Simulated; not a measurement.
Consider a 20-atom cell of Sr(Ti,Ge)O3 started in the perovskite structure, site fractions Ti 0.500, Ge 0.500, short-range order +0.33 among the nearest mixed sites of the first mixed sublattice (0 is random, a negative value favours unlike neighbours), space group P1 at the end. Its start:

```yaml
crystal:
  lattice:
    - [3.90809, 3.90659, 0.00006]
    - [-3.90866, 3.90716, 0.00054]
    - [-0.00049, 0.00060, 7.78991]
  atoms:
    - { symbol: Sr, position: [0.99792, 0.00053, 0.00797] }
    - { symbol: Sr, position: [0.99812, 0.00141, 0.49719] }
    - { symbol: Sr, position: [0.49767, 0.50050, 0.00778] }
    - { symbol: Sr, position: [0.49782, 0.50132, 0.49700] }
    - { symbol: Ge, position: [0.49777, 0.99989, 0.25222] }
    - { symbol: Ti, position: [0.49801, 0.00132, 0.75228] }
    - { symbol: Ge, position: [0.99767, 0.49998, 0.25222] }
    - { symbol: Ti, position: [0.99812, 0.50132, 0.75232] }
    - { symbol: O, position: [0.49610, 0.99941, 0.00877] }
    - { symbol: O, position: [0.50089, 0.00051, 0.49527] }
    - { symbol: O, position: [0.00074, 0.50044, 0.00887] }
    - { symbol: O, position: [0.99600, 0.49942, 0.49516] }
    - { symbol: O, position: [0.24506, 0.75265, 0.25349] }
    - { symbol: O, position: [0.24514, 0.75380, 0.75075] }
    - { symbol: O, position: [0.75148, 0.24635, 0.25024] }
    - { symbol: O, position: [0.75121, 0.24761, 0.75339] }
    - { symbol: O, position: [0.25052, 0.25224, 0.25277] }
    - { symbol: O, position: [0.25208, 0.25350, 0.75116] }
    - { symbol: O, position: [0.74426, 0.74595, 0.25074] }
    - { symbol: O, position: [0.74536, 0.74788, 0.75290] }
```

These are PBE (plane waves to 420 eV, PAW) values and carry that method's errors. Spin–orbit coupling is left out; the runs are not spin-polarised; PBE gaps are too small against experiment. Its k-point mesh 4×4×3, Fermi–Dirac width 0.01 eV.

Problem. Predict the alloy's volume, bond lengths and gap.

Solution. 
- volume per atom: 11.84 Å³
- O–Sr bonds (within 1.22 times the sum of covalent radii): 2.757 Å on average, from 2.628 to 2.884 (48)
- Sr–Ti distances between neighbouring cations, not bonds (within 1.22 times the sum of covalent radii): 3.397 Å on average, from 3.369 to 3.427 (16)
- Ge–Sr distances between neighbouring cations, not bonds (within 1.22 times the sum of covalent radii): 3.354 Å on average, from 3.346 to 3.365 (16)
- Ge–O bonds (within 1.22 times the sum of covalent radii): 1.936 Å on average, from 1.889 to 1.966 (12)
- structure: still a perovskite, with slightly tilted octahedra and with Ge and Ti in alternate layers along the long axis
- PBE gap over the mesh and listed points off it: 1.72 eV
